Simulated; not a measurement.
The density of states at the Fermi level in a series of structures.

Cell A: Al (fcc, Fm-3m), 1 atom in the cell, k-point mesh 26×26×26 on the run's own vectors.
Space group Fm-3m (No. 225); a = b = c = 3.9947 Å, α = β = γ = 90.00°

| atom | site | symmetry | x | y | z |
|---|---|---|---|---|---|
| Al | 4a | m-3m | 0.0000 | 0.0000 | 0.0000 |
(The calculation used a cell of 1 atom; values per cell refer to that cell.)

Cell B: Al12W (Im-3), 13 atoms in the cell; spin state with r2SCAN: run without spin, k-point mesh 10×10×10 on the run's own vectors.
```xyz
13
Lattice="-3.7703 3.7703 3.7703 3.7703 -3.7703 3.7703 3.7703 3.7703 -3.7703" Properties=species:S:1:pos:R:3 pbc="T T T"
Al     2.3159     0.0000     1.4123
Al     1.4544     3.7703     2.3581
Al     5.2247     0.0000     1.4123
Al    -1.4544     3.7703     2.3581
Al     1.4123     2.3159     0.0000
Al     2.3581     1.4544     3.7703
Al     1.4123     5.2247     0.0000
Al     2.3581    -1.4544     3.7703
Al     0.0000     1.4123     2.3159
Al     3.7703     2.3581     1.4544
Al     0.0000     1.4123     5.2247
Al     3.7703     2.3581    -1.4544
W      0.0000     0.0000     0.0000
```

All numbers come from an electronic-structure code, plane waves with PAW, the program's default PAW set, cutoff 500 eV. The structures are at rest with r2SCAN. Neutral cells; Fermi-Dirac smearing of at most 0.10 eV in the solids, energies taken to zero width. Cells are local rest points, mostly with their start's symmetry. The runs are scalar-relativistic, without spin-orbit coupling. A dispersion term ran beside these levels; it doesn't touch the electrons. Both spins, broadened by a Gaussian of 0.2 eV on the run's mesh.

**Question.** Give the density of states at the Fermi level (states/eV per atom) at the level r2SCAN, cell by cell.

**Answer.** 
```
system  r2SCAN
------  ------
A         0.35
B         0.30
```

With r2SCAN the value of A exceeds that of B. The size of the difference depends on the broadening: from 0.2 to 0.1 eV, B falls from 3.9 to 3.4 states/eV per cell, while A hardly changes.
